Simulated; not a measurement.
Starting structure for H2 on the 1x1 (10-10) surface of wurtzite ZnO (cut with top plane O + Zn), one in a 2x1 cell, started at the site 'over O at depth 0.9 Å'.

```
CELL_PARAMETERS angstrom
      6.55898     0.00000     0.00000
      0.00000     5.29379     0.00000
      0.00000     0.00000    28.50000
ATOMIC_POSITIONS crystal
  O  0.25000 0.37743 0.33452
  O  0.75000 0.37743 0.33452
  Zn 0.25000 0.03125 0.34633
  Zn 0.75000 0.03125 0.34633
  O  0.00000 0.87215 0.36753
  O  0.50000 0.87215 0.36753
  Zn 0.00000 0.49479 0.36289
  Zn 0.50000 0.49479 0.36289
  O  0.00000 0.37176 0.43285
  O  0.50000 0.37176 0.43285
  Zn 0.00000 0.99599 0.43628
  Zn 0.50000 0.99599 0.43628
  O  0.25000 0.87015 0.46746
  O  0.75000 0.87015 0.46746
  Zn 0.25000 0.49048 0.46515
  Zn 0.75000 0.49048 0.46515
  O  0.25000 0.37015 0.53254
  O  0.75000 0.37015 0.53254
  Zn 0.25000 0.99048 0.53485
  Zn 0.75000 0.99048 0.53485
  O  0.00000 0.87176 0.56715
  O  0.50000 0.87176 0.56715
  Zn 0.00000 0.49599 0.56372
  Zn 0.50000 0.49599 0.56372
  O  0.00000 0.37215 0.63247
  O  0.50000 0.37215 0.63247
  Zn 0.00000 0.99479 0.63711
  Zn 0.50000 0.99479 0.63711
  O  0.25000 0.87743 0.66548
  O  0.75000 0.87743 0.66548
  Zn 0.25000 0.53125 0.65367
  Zn 0.75000 0.53125 0.65367
  H  0.44206 0.37215 0.71741
  H  0.55794 0.37215 0.71741
```

Calculation: PBE with D3(BJ) dispersion (plane waves to 420 eV, PAW).

Slab: 34 atoms, 9.4 Å thick at the start under the adsorbate (thin: gaps and levels are the slab's own); k 3x4x1, smearing 0.01 eV, dipole-corrected; 16 atoms held, the rest relaxed; held to the start's symmetry, so lower structures may exist; no spin, no spin-orbit, no U. Held atoms (counted from 1): 1, 2, 3, 4, 5, 6, 7, 8, 9, 10, 11, 12, 13, 14, 15, 16.

Which atoms move most when this structure relaxes, how far, and what energy is gained?

the energy falls by 0.24 eV. At the end no host atom lies within bonding distance. In D3-corrected PBE it is, or lies within 0.03 eV of, the lowest of the starts that converged. Moves over a fifth of the largest (Å, atoms counted from 1):

```json
[
 {"atom": "H33", "Δx": "0.00", "Δy": "-0.96", "Δz": "0.66"},
 {"atom": "H34", "Δx": "0.00", "Δy": "-0.96", "Δz": "0.66"}
]
```

Path of the relaxation:

| step | E − E_final (eV) |
|---|---|
| 1 | 0.237 |
| 2 | 0.089 |
| 4 | 0.017 |
| 5 | 0.012 |
| 6 | 0.006 |
| 8 | 0.004 |
| 10 | 0.001 |
| 11 | 0.000 |
